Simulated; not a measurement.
Run on the (100) slab of Ni3Al (cut from a parent of space group no. 221; 12 atoms in the cell): self-consistent single point.

Computed with PBE, PAW files (plane waves).

```yaml
crystal:
  lattice:
    - [3.57000, 0.00000, 0.00000]
    - [0.00000, 3.57000, 0.00000]
    - [0.00000, 0.00000, 18.92500]
  atoms:
    - { symbol: Al, position: [0.99547, 0.00821, 0.35957] }
    - { symbol: Al, position: [0.01377, 0.98548, 0.54896] }
    - { symbol: Al, position: [0.97590, 0.01032, 0.73627] }
    - { symbol: Ni, position: [0.46184, 0.49204, 0.35739], spin: 2.0 }
    - { symbol: Ni, position: [0.98931, 0.48939, 0.26164], spin: 2.0 }
    - { symbol: Ni, position: [0.47213, 0.01801, 0.26644], spin: 2.0 }
    - { symbol: Ni, position: [0.50645, 0.50305, 0.54586], spin: 2.0 }
    - { symbol: Ni, position: [0.01146, 0.49509, 0.45680], spin: 2.0 }
    - { symbol: Ni, position: [0.49547, 0.98252, 0.45343], spin: 2.0 }
    - { symbol: Ni, position: [0.53469, 0.53900, 0.73286], spin: 2.0 }
    - { symbol: Ni, position: [0.03254, 0.48472, 0.64065], spin: 2.0 }
    - { symbol: Ni, position: [0.51097, 0.99218, 0.64013], spin: 2.0 }
```
(The spins are starting values, not results.)

Reference input (self-consistent single point, DFT, PBE, plane waves, PAW files): basis.ecutwfc = 420 eV; kpoints.mp_grid.grid = 9 9 1; hamiltonian.xc = pbe; hamiltonian.pseudopotentials = {kind: paw} (the program's default PAW files); magnetization.spin_polarized = true; scf.occupations.method = cold; scf.occupations.width = 0.136 eV; efield.axis = 3; efield.dipole_correction = true. This run's input differs from it in these lines:

Input:
```diff
@@ -20,3 +20,3 @@
 basis:
-  ecutwfc: 420.0 eV
+  ecutwfc: 250.0 eV
 kpoints:
```

Output (repeated stretches shortened):

```
SCF iter   1: F=—  HF=-54142.385773 eV  |F-HF|=—  |Δ(HF+E_count)|=         —  Δρ=1.57e-1 (↑1.57e-1 ↓1.13e-1)  dr2=2.15e1  dr2_m=3.92e1  M=4.158 μB ∫|m|=5.243 μB  β_m=0.39  ethr=3.10e-3  p=0.002 e·Å  D=1.58e-3 V/Å  ΔV_dip=-0.03 eV  dr2_dipole=3.04e-1 [...]
Mixer restart at iter 1: flushing history
all-band conjugate gradients solve this SCF's bands
efield: sawtooth ramp at fractional position 0.9490 (placed from the atoms, in the widest stretch of the axis that holds none …
   [... lines left out ...]
WARN: efield: at this solve's end the planar-averaged density reaches 7.45e-4 e/Å³ inside the ramp window [0.8961, 0.1018] (bound 1e-5 e/Å³), and -1.10e-5 e/Å³ …
SCF 1 converged in 28 iterations: F = -54145.932523 eV  dr2 = 4.79e-8
Stability not checked (fill_not_monotonic)
Magnetization: 2.1337 μB (86.5668 up, 84.4332 down)
Absolute magnetization: 2.6598 μB (∫|ρ↑−ρ↓|, with the PAW one-centre terms)
Spin contamination: 0.0506 ħ² per cell (⟨S²⟩ above its minimum at these occupations)
Per-site moments (μB) at R_I (Å): [(-0.015715805581884807, 0.9897575791871971), (-0.011914115924208329, 1.0157417317513868), (-0.00425791173478104, 0.9511149161945395), (0.32076716923248505, 0.9897575791871971), (0.4892784866914556, [...]
Free energy (F): -54145.932523 eV
Internal energy: -54145.954304 eV  (E = F + TS)
   [... lines left out ...]
Fermi energy:    6.813190 eV
Levels:          The Fermi level and band energies are counted from a zero that moves with the ramp; work functions are not
   [... lines left out ...]
  atom   6  Ni     0.28171846    -0.39483600    -0.32539406
  atom   7  Ni     0.30350914    -0.40183402     0.32866527
  atom   8  Ni    -0.51269669    -0.18963198    -0.40915072
  atom   9  Ni     0.31304692     0.38161531    -0.15999280
  atom  10  Ni    -0.67473353    -0.72135890     0.54353053
  atom  11  Ni    -0.48984564     0.18022433     0.23940255
  atom  12  Ni     0.13461531     0.30164033     0.15262805
```

The run converged in 28 iterations. 

The starting cell has typed, rounded lattice constants, without a prior relaxation at this level. The slab is cut from that crystal, and its faces are unrelaxed. Its atoms were displaced at random. The moments shrank to a small part of their start, as is usual for Ni3Al, a weak itinerant ferromagnet; whether another magnetic state lies lower was not checked. Forces in this geometry exceed 1 eV/Å. The cutoff lies below the one recommended for these files, and neither the total energy nor the forces are converged: at 420 eV the free energy is -54171.35 eV, and the z component of the force on atom 10 is 0.04 eV/Å instead of 0.54 eV/Å.

These are the values that this program gave, and no reference: magnetic slabs can end in a higher state.

Cost on one core of a shared machine: roughly 3 min.
